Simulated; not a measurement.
A bare Al wire along [111], 13 atoms a period, relaxed period 6.533 Å, atoms relaxed at each strain.

```json
[
 {"strain": "-0.015", "energy (meV a period)": "+30.6", "axial force (nN)": "-1.02"},
 {"strain": "+0.015", "energy (meV a period)": "+24.7", "axial force (nN)": "+0.71"}
]
```

These are PBE (plane waves to 420 eV, PAW) values and carry that method's errors. Mesh 1×1×10. No spin polarisation. One-dimensional cell, images about 11 Å apart. An idealised model, cut from the bulk lattice. Symmetry and one short period hold its shape; lower forms weren't sought. Buckling under compression is shut out by symmetry and the short period. Energies are free energies at a Fermi–Dirac width of 0.05 eV, from the unstrained cell.

Largest distance between nuclei across the axis 5.5 Å.

Work out the axial stiffness dF/dε in two ways, and what it means for a modulus.

From the forces: (+0.71 − (-1.02))/0.030 = 57.7 nN. From the energies: (E₊ + E₋)/(ε² c) = 0.0553 eV/(0.015² × 6.533 Å) = 37.62 eV/Å = 60.3 nN. The two agree to within 5 %. A modulus needs an area, which is a convention at this size: a disc as wide as the nuclei (5.5 Å) gives 243 GPa, one 2.5 Å wider 115 GPa.
